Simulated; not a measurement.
Functionals compared on the (0001) surface of hexagonal (lonsdaleite) Ge in its 1x1 cell, outermost plane spacing 0.84 Å in the ideal cut, in the program (plane waves, PAW). The structure was relaxed with PBE; the other rows are single points on it, each with its references at the same level. Cutoff 420 eV (500 eV for r2SCAN).

Slab: 8 atoms, 10.9 Å thick at the start; k 7x7x1, smearing 0.025 eV, dipole-corrected; all atoms relaxed; start symmetry kept, larger cells not searched; no spin (no spin-polarised run to compare, though such a face may carry moments), no spin-orbit, no U. The slab shows no gap over 0.04 eV on its mesh. These notes are the PBE run's.

```json
[
 {"functional": "PBE", "surface energy (J/m²)": "1.07", "work function of the top face (eV)": "4.56", "rough cost of the single point": "–"},
 {"functional": "LDA", "surface energy (J/m²)": "1.24", "work function of the top face (eV)": "4.81", "rough cost of the single point": "very roughly 10 core-seconds"},
 {"functional": "PBEsol", "surface energy (J/m²)": "1.18", "work function of the top face (eV)": "4.62", "rough cost of the single point": "very roughly 11 core-seconds"},
 {"functional": "RPBE", "surface energy (J/m²)": "(withheld)", "work function of the top face (eV)": "(withheld)", "rough cost of the single point": "around 9 core-seconds (rough)"},
 {"functional": "r2SCAN", "surface energy (J/m²)": "1.27", "work function of the top face (eV)": "4.76", "rough cost of the single point": "about 22 core-seconds (a rough figure)"}
]
```

### Question
Some entries are withheld; supply them.

### Answer

- RPBE, surface energy (J/m²): 0.99
- RPBE, work function of the top face (eV): 4.47

The program is a code for electronic structure.
